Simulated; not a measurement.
## PBE against r2SCAN: ZnSnP2, pressure −1 GPa

The parent structure is ZnSnP₂ in the chalcopyrite structure (space group I-42d, No. 122; a = 5.7024 Å, c = 11.4360 Å).

(Cell as relaxed with PBE.)

Levels (PAW, earlier PAW set): PBE (420 eV, no SOC); r2SCAN (500 eV, no spin-orbit coupling).

Each level relaxes its own structure.

| base | PBE | r2SCAN |
|---|---|---|
| volume per atom | 23.24 Å³ | 22.61 Å³ |
| lattice parameter a | 5.702 Å | 5.651 Å |
| band gap | 0.68 eV | 1.24 eV |

Perturbation: hydrostatic tension (pressure −1 GPa).

| quantity | PBE | r2SCAN |
|---|---|---|
| volume per atom | 23.62 Å³ | 22.93 Å³ |
| gap character | direct at Γ | direct at Γ |
| band gap | 0.60 eV | 1.17 eV |

PBE's volume per atom lies 0.69 Å³ above r2SCAN's (3.0 %); PBE's band gap lies 0.57 eV below r2SCAN's; the two agree on the gap character. Neither level is exact; r2SCAN is the comparison here, not a measurement.

Load acts through the strain it causes; cell and atoms are relaxed under it. Whether these cells are dynamically stable was not tested.
